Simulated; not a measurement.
## BaTiO3 with two functionals, strain tensor (xx, yy, zz, yz, xz, xy) = (−0.75, +0.07, −0.87, +0.13, −0.33, −0.66) %

Start from BaTiO3 in the cubic perovskite structure (space group Pm-3m, No. 221; a = 4.0195 Å). Axes: x, y, z lie along the cube axes.

(Cell as relaxed with PBE.)

Levels (PAW, earlier PAW set): PBE (420 eV, no SOC); r2SCAN (500 eV, without spin-orbit coupling).

Each level relaxes its own structure.

```csv
base,PBE,r2SCAN
volume per atom,12.99 Å³,12.75 Å³
lattice parameter a,401.9 pm,399.4 pm
band gap,1.79 eV,2.18 eV
```

Modification: the symmetric strain tensor [-0.0075 -0.00655 -0.00325; -0.00655 0.0007 0.0013; -0.00325 0.0013 -0.0087], at fixed cell. Inversion symmetry holds every atom at its fractional position, so no polar displacement could form.

```json
[
 {"quantity": "energy relative to the base (free energy F)", "PBE": "+3.1 meV/atom", "r2SCAN": "+3.4 meV/atom"},
 {"quantity": "shift of the gap caused by the change", "PBE": "-0.01 eV", "r2SCAN": "-0.01 eV"},
 {"quantity": "band gap", "PBE": "1.78 eV", "r2SCAN": "2.17 eV"},
 {"quantity": "smallest direct gap", "PBE": "1.85 eV", "r2SCAN": "2.23 eV"}
]
```

PBE's energy relative to the base lies 0.3 meV/atom below r2SCAN's; PBE's band gap lies 0.395 eV below r2SCAN's; PBE's smallest direct gap lies 0.38 eV below r2SCAN's; the two agree on the shift of the gap caused by the change. Neither level is exact; r2SCAN is the comparison here, not a measurement.

Stability against distortions was not tested. The final runs are not spin-polarised. Many cubic perovskites are stable only at high temperature; tilts and polar distortions were not tested. This is not the structure that BaTiO3 has at room temperature and ambient pressure.
